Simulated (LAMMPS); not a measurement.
Impacts of C atoms on a fresh (001) slab of Si (diamond structure) at 300 K, 0° from the normal (azimuth 0°), up to 40 at each energy; slab depth and time followed grow with the energy.

Method: classical MD, pair style tersoff/zbl, file SiC.tersoff.zbl (LAMMPS).

```json
[
 {"energy (eV)": "20", "mean depth of stopped ions": "2.1 ± 0.4 Å", "reflected": "6 of 40", "sputter yield": "0 atoms/ion", "vacant sites below 4 Å": "0.07 ± 0.04"},
 {"energy (eV)": "50", "mean depth of stopped ions": "3.6 ± 0.8 Å", "reflected": "4 of 40", "sputter yield": "0.03 ± 0.02 atoms/ion", "vacant sites below 4 Å": "0.28 ± 0.09"},
 {"energy (eV)": "100", "mean depth of stopped ions": "5.5 ± 0.9 Å", "reflected": "3 of 40", "sputter yield": "0.12 ± 0.05 atoms/ion", "vacant sites below 4 Å": "1.2 ± 0.1"},
 {"energy (eV)": "200", "mean depth of stopped ions": "14 ± 1 Å", "reflected": "5 of 40", "sputter yield": "0.15 ± 0.07 atoms/ion", "vacant sites below 4 Å": "3.7 ± 0.2"}
]
```

Caution: no electronic stopping, which lengthens ranges.

Caution: depths under zero lie above the old surface, the extra atoms can include the ion, and sites are counted after a short relaxation.

Caution: the (001) face starts bulk-cut, without dimer rows.

Caution (3 of the 4 rows): some ions came near the held bottom, so the tail is cut.

The ± values are statistical; the model's systematic error is not in them.
